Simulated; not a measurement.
Given:

```yaml
crystal:
  lattice:
    - [-0.04203, 3.15050, 3.15050]
    - [3.15050, -0.04203, 3.15050]
    - [3.15050, 3.15050, -0.04203]
  atoms:
    - { symbol: Mg, position: [0.74940, 0.74940, 0.74940] }
    - { symbol: Mg, position: [0.25060, 0.25060, 0.25060] }
    - { symbol: Ge, position: [0.00000, 0.00000, 0.00000] }
```

Calculation: r2SCAN with spin-orbit coupling, rigid bands (plane waves, PAW). Condition of this run: uniaxial stress along [111] of 2 GPa (compression positive) (the target of the relaxation). How the cell was made: cell and atoms relaxed with r2SCAN, then loaded as said.

**Question.** Predict the electron conductivity mass (n e² τ/σ) at 300 K from the diagonal element σxx (x is a cubic axis), and say whether it is heavier along [111] or across it.

**Answer.** 0.26 mₑ from σxx, and the same from σyy and σzz. The stress makes the tensor anisotropic: electrons are heavier along [111] than across it.

**Question.** Predict the hole conductivity mass (n e² τ/σ) at 300 K in the same way.

**Answer.** 0.36 mₑ from σxx, and the same from σyy and σzz. Holes are much lighter along [111] than across it.

**Question.** And the band gap?

**Answer.** 0.30 eV at this level; semilocal functionals usually fall short of the measured gap.

Rigid bands, one relaxation time for all states, no polarons.
